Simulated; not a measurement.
Structures of equal composition on the (100) surface of rock-salt TiN: a layer of Ta, one atom over each N; a layer of Ta, one atom over each Ti. The slabs share one bottom face, and each structure is named by its start. These are constructed structures in small cells; real faces may alloy, dewet or reconstruct in larger ones, and not all known structures of the face are among them. Slabs of about 13 Å with all that they carry, Fermi-Dirac smearing of 0.1 eV. Bottom of the slabs: a bare face, its two planes held. Relaxed from the named starts with such symmetry as they have, on meshes of like density; energies extrapolated to zero smearing; no spin-orbit coupling, no U. Spin-polarised runs, if any, are marked in brackets, and their order is one that fits the cell; the others ran without spin.

Host crystal: rock-salt TiN, a metal or without a clear band gap (PBE).

Level of theory: PBE (plane waves to 420 eV, PAW).

Q: Order them by energy per 1x1 cell (lowest first) at the level PBE.

A: a layer of Ta, one atom over each N (0.000 eV), a layer of Ta, one atom over each Ti (2.390 eV)
